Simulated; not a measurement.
Cost and result by functional for the adsorption energy of CH3 on the (111) surface of silicon (2x1 π-bonded chains, buckling started the other way; a constructed slab, bottom: 2 H on 2 bottom sites), one in a cell of 52 Å², started at the site 'top Si #2', in the program (plane waves, PAW). Single points on the PBE structure, on one kind of machine; costs are rough ratios of the slab run's core time (references not counted) to the cheapest single point. r2SCAN's cost holds its higher cutoff (500 against 420 eV). Differences are taken against r2SCAN for comparison alone: no measured value is at hand, so the table doesn't rank accuracy.

Set-up: 40 atoms, 12.2 Å thick at the start with caps and adatoms under the adsorbate (thin: gaps and levels are the slab's own); mesh 3x3x1; 0.01 eV smearing; dipole correction on; 20 atoms held, the rest relaxed; no symmetry held; spin-polarised, ending with about 1.0 μB a cell; orders that need a larger cell were not tried, no spin-orbit, no U, no dispersion correction. At the end it is bonded to Si. In PBE it is, or lies within 0.03 eV of, the lowest of the starts that converged. These notes are the PBE run's. r2SCAN: The program's check for a lower electronic state was not made. Adsorption energies are against CH4(g) − ½ H2(g). A negative adsorption energy means that the adsorbate is more stable on the surface than in its reference.

```json
[
 {"functional": "RPBE", "relative cost": "1", "adsorption energy (eV)": "0.08", "less r2SCAN (eV)": "0.26"},
 {"functional": "r2SCAN", "relative cost": "2", "adsorption energy (eV)": "-0.18", "less r2SCAN (eV)": "0.00"},
 {"functional": "PBE (the relaxed run's value)", "relative cost": "–", "adsorption energy (eV)": "0.04", "less r2SCAN (eV)": "0.21"}
]
```

The values span 0.26 eV, while the single points' costs differ by a factor of roughly 2. Differences are of unrounded values.

The program is an electronic-structure code.
